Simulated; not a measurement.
Levels about the gap of amorphous Si18B8C12N26 (64 atoms in a cell of 831 Å³, 2.20 g/cm³; zone centre alone, so wide bands show as single levels with stretches between that a denser mesh fills), at the geometry that PBE relaxed, where it gives -6.4 GPa on a denser mesh. The participation number counts the atoms over which a state spreads; weights are charges in smoothed Voronoi cells. The levels come from a single point, so bond lengths are those of that geometry. Method of the levels: PBE, scalar-relativistic without spin-orbit coupling. Sampling: the zone centre alone; Fermi-Dirac width 0.02 eV; no spin polarisation. The spacing between the highest filled and the lowest empty level is well above the smearing width, but it is a value of this cell and of the zone centre alone.

A CHGNet melt-quench gave the starting glass, which DFT then relaxed. N atoms were pushed apart under 1.9 Å during the dynamics, to hinder bonds among them. The hot cell started wider than the set density and was brought back towards it in steps. It is the lowest in DFT energy of 2 quenches. It is a model cell: composition and starting density were chosen by hand, and all elements were melted together. No dispersion term was used. Its density started from a set value of 2.20 and ended at 2.20 g/cm³. The simulated quench (nominally 500 K/ps over its main leg) is rapid and tends to freeze in more defects than a deposited or slowly cooled glass has. Values belong to this one cell and scatter from quench to quench. The volume was held where the preparation left it and the shape relaxed, at a PBE pressure of -6.4 GPa (tension). Stress components on the final sampling reach 6.5 GPa. On a 2×2×2 Γ-centred mesh force components of up to 0.37 eV/Å stay, since the relaxation ran on the zone centre alone.

```json
[
 {"E - E(highest filled), eV": "-1.38", "filling": "filled", "participation number": "15.2", "largest on": "N, 2 neighbours", "weight N": "0.58", "weight Si": "0.17", "weight C": "0.21", "weight B": "0.04"},
 {"E - E(highest filled), eV": "-1.14", "filling": "filled", "participation number": "21.2", "largest on": "C, 3 neighbours", "weight N": "0.46", "weight Si": "0.20", "weight C": "0.30", "weight B": "0.04"},
 {"E - E(highest filled), eV": "-0.92", "filling": "filled", "participation number": "18.8", "largest on": "C, 3 neighbours", "weight N": "0.31", "weight Si": "0.29", "weight C": "0.34", "weight B": "0.06"},
 {"E - E(highest filled), eV": "-0.86", "filling": "filled", "participation number": "6.5", "largest on": "N, 2 neighbours", "weight N": "0.56", "weight Si": "0.11", "weight C": "0.24", "weight B": "0.08"},
 {"E - E(highest filled), eV": "-0.53", "filling": "filled", "participation number": "6.6", "largest on": "C, 3 neighbours", "weight N": "0.41", "weight Si": "0.12", "weight C": "0.44", "weight B": "0.03"},
 {"E - E(highest filled), eV": "-0.24", "filling": "filled", "participation number": "11.5", "largest on": "Si, 2 neighbours", "weight N": "0.29", "weight Si": "0.49", "weight C": "0.17", "weight B": "0.05"},
 {"E - E(highest filled), eV": "0.00", "filling": "filled", "participation number": "17.6", "largest on": "C, 3 neighbours", "weight N": "0.34", "weight Si": "0.15", "weight C": "0.44", "weight B": "0.08"},
 {"E - E(highest filled), eV": "0.41", "filling": "empty", "participation number": "21.7", "largest on": "C, 3 neighbours", "weight N": "0.34", "weight Si": "0.16", "weight C": "0.41", "weight B": "0.09"},
 {"E - E(highest filled), eV": "0.63", "filling": "empty", "participation number": "19.8", "largest on": "C, 3 neighbours", "weight N": "0.33", "weight Si": "0.16", "weight C": "0.41", "weight B": "0.10"},
 {"E - E(highest filled), eV": "0.78", "filling": "empty", "participation number": "17.3", "largest on": "C, 3 neighbours", "weight N": "0.26", "weight Si": "0.16", "weight C": "0.49", "weight B": "0.10"},
 {"E - E(highest filled), eV": "0.89", "filling": "empty", "participation number": "13.7", "largest on": "C, 3 neighbours", "weight N": "0.28", "weight Si": "0.30", "weight C": "0.34", "weight B": "0.08"},
 {"E - E(highest filled), eV": "1.04", "filling": "empty", "participation number": "16.0", "largest on": "Si, 4 neighbours", "weight N": "0.25", "weight Si": "0.46", "weight C": "0.19", "weight B": "0.10"},
 {"E - E(highest filled), eV": "1.43", "filling": "empty", "participation number": "21.5", "largest on": "Si, 4 neighbours", "weight N": "0.28", "weight Si": "0.36", "weight C": "0.14", "weight B": "0.22"},
 {"E - E(highest filled), eV": "1.61", "filling": "empty", "participation number": "13.9", "largest on": "B, 2 neighbours", "weight N": "0.25", "weight Si": "0.29", "weight C": "0.09", "weight B": "0.37"}
]
```

Most localised among these is the filled level at -0.86 eV, on a N atom, which has 2 neighbours (C 1.34 Å, Si 1.67 Å).
